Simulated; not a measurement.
## HgF (I4/mmm, No. 139; structure not from a measured cell): properties by level of theory

```
level (code)           lattice parameter a (Å)  lattice parameter c (Å)
---------------------  -----------------------  -----------------------
PBE                             3.893                        ?
PBE-D3(BJ)                      3.750                        ?
r²SCAN                              ?                   10.969
r²SCAN-D4                           ?                   10.985
r²SCAN+rVV10                    3.593                   11.014
```

Problem. Complete the blanks.

Solution. 
- PBE, lattice parameter c (Å): 10.896
- PBE-D3(BJ), lattice parameter c (Å): 10.943
- r²SCAN, lattice parameter a (Å): 3.672
- r²SCAN-D4, lattice parameter a (Å): 3.636

Caveats: the relaxation could not lower the start's symmetry, so the cell can be a saddle point above a distorted one (PBE, PBE-D3(BJ), r²SCAN, r²SCAN-D4, r²SCAN+rVV10). The program's density-functional and Hartree–Fock values are scalar-relativistic unless marked +SOC, with PAW data made under PBE.

Static lattice: no zero-point or thermal effects.
